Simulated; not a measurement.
The starting structures come from a database of crystals and need not be the phases stable at ambient conditions.

By PBEsol, the system below comes out a metal.

Number of open channels of spin up (imposed ferromagnetic order) at the Fermi level over the two-dimensional zone of CrB₂ (P6/mmm, not sure to be the ambient phase, 3 atoms a cell, 7.7 Å³ an atom, -8 GPa at this level), current along the normal of (001), in fractions of the in-plane reciprocal vectors; no spin-orbit coupling.

Method: PBEsol (plane waves, PAW).

```
|660333333333333330663333333333333333|
|336636666666666663663333333366333333|
|339333666666666663339333333666663333|
|333663333666666633336633333366666333|
|333663333333333333333663333366666633|
|333666633333333333333666633333366333|
|333666633333333333333366663333333333|
|333666633333333333333333666633333333|
|333666633333333663333333366663333333|
|333666633333369666696333333666633333|
|339663333333369666669633333333669333|
|666633333333336666666663333333333666|
|660633333333333966666693333333333360|
|333333666633333369666696333333666633|
|333333366663333333699963333333666633|
|333333333666633333333333333333666633|
|333333333366663333333333333333666633|
|333366333333666633333333333333666633|
|333666663333366633333333333333366633|
|333366666333333663333666666633336633|
|333366666633333363333666666663333633|
|333333366333333336636666666666663663|
|333333333333333330669333333333339660|
|663333333333333336663333333333333336|
```
Scale: ten equal steps from 0 (start of '0') to 3 (end of '9'), in the order '0123456789'; x runs from -0.500 to 0.472, y from -0.500 (bottom) to 0.472 (top).

The cell's area is 7.58 Å². Estimate the mean number of channels and the conductance per area of one spin.

Mean 1.34 channels, 1 % of the zone closed; G/A = 3.874 × 10⁻⁵ S × 1.34 / 7.58 Å² = 0.68 × 10¹⁵ S/m².
